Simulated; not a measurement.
**Convergence study of the k-point mesh for WSi2 (I4mm, 3 atoms in the cell)**

```
WSi2
1.0
   -1.60018     1.60018     3.90326
    1.60018    -1.60018     3.90326
    1.60018     1.60018    -3.90326
Si W
2 1
Cartesian
  0.00000   0.00000   5.24133
  0.00000   0.00000   2.61518
  0.00000   0.00000   0.00000
```

Method of the run: PBE (plane waves, PAW).

Base settings: basis.ecutwfc = 30.9 Ry; kpoints.mp_grid.grid = 14 14 14; hamiltonian.xc = pbe; hamiltonian.pseudopotentials = {kind: paw} (the program's default PAW files); scf.occupations.method = gaussian; scf.occupations.width = 0.0073 Ry.

The second cell is the first with its lattice scaled by 0.98.

Only quantities that move along the ladder and can be compared are tabulated.

The count of work is k-points × plane waves × bands × iterations; it is no time. Core times come from one kind of shared machine, to one figure; runs under 30 s give none.

The starting cell has typed, rounded lattice constants, without a prior relaxation at this level. Its lattice was rescaled by up to half a per cent. One atom was moved a little off its site on purpose. Spin polarisation is off. In the base run, with a pressure of about 6 GPa the cell is away from its equilibrium volume at this level. The program's pressure includes its estimate of the finite-basis (Pulay) stress.

```tsv
kpoints.mp_grid.grid	free energy less the last step's (meV/atom)	energy of the compressed cell less the first (meV/atom)	pressure (GPa)	largest difference of a force vector from the last step's (eV/Å)	count of work / last	core time / last (rough)
2 2 2	141.09	74.59	7.07	0.379	0.0028	–
3 3 3	128.81	82.16	8.51	0.493	0.0037	–
4 4 4	12.01	70.48	6.42	0.201	0.0079	–
5 5 5	5.79	67.07	5.65	0.036	0.011	–
6 6 6	-1.77	66.53	5.55	0.006	0.018	–
7 7 7	0.18	67.06	5.65	0.038	0.024	–
8 8 8	0.29	67.18	5.68	0.030	0.036	–
10 10 10	1.00	67.12	5.67	0.014	0.062	–
12 12 12	-0.15	67.13	5.67	0.013	0.099	–
14 14 14	0.13	67.11	5.66	0.001	0.15	–
17 17 17	-0.14	67.06	5.66	0.003	0.25	0.4
21 21 21	0.05	67.09	5.66	0.002	0.44	0.5
25 25 25	-0.04	67.08	5.66	0.006	0.72	0.7
28 28 28	0.00	67.09	5.66	0.000	1.0	1
```

Coarsest kpoints.mp_grid.grid that holds the forces within 0.02 eV/Å of the last step, with all finer ones: 10 10 10, at 0.062 of the last step's count of work; the step before is off by 0.030 eV/Å.

Coarsest kpoints.mp_grid.grid that holds the free energy within 0.5 meV/atom of the last step, with all finer ones: 12 12 12, at 0.099 of the last step's count of work; the step before is off by 1.00 meV/atom.

Coarsest kpoints.mp_grid.grid that holds the energy of the compressed cell less the first within 2 meV/atom of the last step, with all finer ones: 5 5 5, at 0.011 of the last step's count of work; the step before is off by 3.4 meV/atom.

The energy difference between the two cells stays within 1 meV/atom of the last step's from 5 5 5 on, the total only from 7 7 7 on: much of the error is common to both cells and cancels.

Keys are those of the program.
